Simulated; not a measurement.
The parent structure is WC (space group P-6m2, No. 187; a = 2.922 Å, c = 2.846 Å; relaxed with 0.1 eV smearing). Axes: x lies along a and z along c of the hexagonal cell.

Structures relaxed with PBE (plane waves to 420 eV, PAW, without spin-orbit coupling).

Base:

Simulated powder pattern, Cu Kα1, λ = 1.54056 Å (kinematic, ideal powder, no thermal factors, no anomalous dispersion; the 8 strongest lines at most, above 2 %, up to 2θ = 90°):

| 2θ (°) | I/Imax (%) | hkl |
|---|---|---|
| 31.40 | 42 | (001) |
| 35.44 | 100 | (100) |
| 48.07 | 96 | (101) |
| 63.63 | 22 | (110) |
| 72.68 | 25 | (111) |
| 74.99 | 12 | (200) |
| 76.77 | 23 | (102) |
| 83.54 | 20 | (201) |

After one change:

Simulated powder pattern, Cu Kα1, λ = 1.54056 Å (kinematic, ideal powder, no thermal factors, no anomalous dispersion; the 8 strongest lines at most, above 2 %, up to 2θ = 90°):

| 2θ (°) | I/Imax (%) |
|---|---|
| 30.59 | 42 |
| 34.52 | 100 |
| 46.79 | 97 |
| 61.85 | 22 |
| 70.57 | 26 |
| 72.80 | 12 |
| 74.51 | 23 |
| 80.99 | 20 |

Problem. Which change produced these results?
(A) uniaxial strain ε_xx = +2.72 %
(B) isotropic strain +2.58 %
(C) isotropic strain −0.59 %
(D) isotropic strain −0.52 %

Solution. B, isotropic strain +2.58 %. Its volume per atom is 11.36 Å³ against 10.53 Å³, and its space group is P-6m2 (No. 187).

No phonon test of stability was made. The final runs are not spin-polarised.

The program is a quantum-chemistry and plane-wave code.
